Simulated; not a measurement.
Surface: cubic HfO2(111), 2x2 cell, 3 O-Hf-O trilayers, lowest trilayer fixed; cell 7.2 x 7.2 Å at 60°; two cation sites carry OH and two anion sites H; about 9 Å thick up to the oxygens of the OH groups, 12 atoms held. The numbers are results of PBE-D3(BJ) (plane waves to 420 eV, PAW), not measurements. Sampling: 2x2x1 k points. The slab states were run without spin polarisation. No spin-orbit coupling. Slab thickness, cell and mesh are as stated and are not converged limits. No zero-point or entropy terms are included. Each state was relaxed from one prepared geometry.

One B2H6 a cell is brought to cubic HfO2(111) with two OH and two H. Relaxed result near the molecule:

```
atom   x (Å)   y (Å)   z (Å)
-----  -----  ------  ------
O(0)   5.318   7.225   8.350
O(1)   2.581   7.288   9.120
O(2)   6.548  10.565   8.799
Hf(6)  5.361   9.149   7.765
O(36)  7.491   6.430   9.759
H(37)  6.986   7.100  10.242
O(38)  8.515   9.577   9.968
H(39)  1.881   9.572  10.770
H(40)  1.782   6.902   9.621
H(41)  7.180  10.279   9.530
B(a0)  4.299   6.946  11.969
B(a1)  4.605   8.602  11.541
H(a2)  3.934   7.659  10.915
H(a3)  4.961   7.906  12.602
H(a4)  5.073   6.105  11.614
H(a5)  3.323   6.673  12.605
H(a6)  5.588   8.874  10.910
H(a7)  3.852   9.472  11.878
```

Task: What is the adsorption energy against the free B2H6 and the slab before, and how much of it is dispersion?

Result: -0.42 eV (negative: bound); the D3 term gives -0.38 eV of it. Its closest contacts to the rest of the cell: H(a7)...H(39) 2.26 Å, H(a2)...O(1) 2.28 Å, H(a6)...H(37) 2.36 Å.

The cubic phase is not the stable one at low temperature (that is monoclinic); the slab is cut from it, its cell and bottom layer are held, and the free layers may rumple.
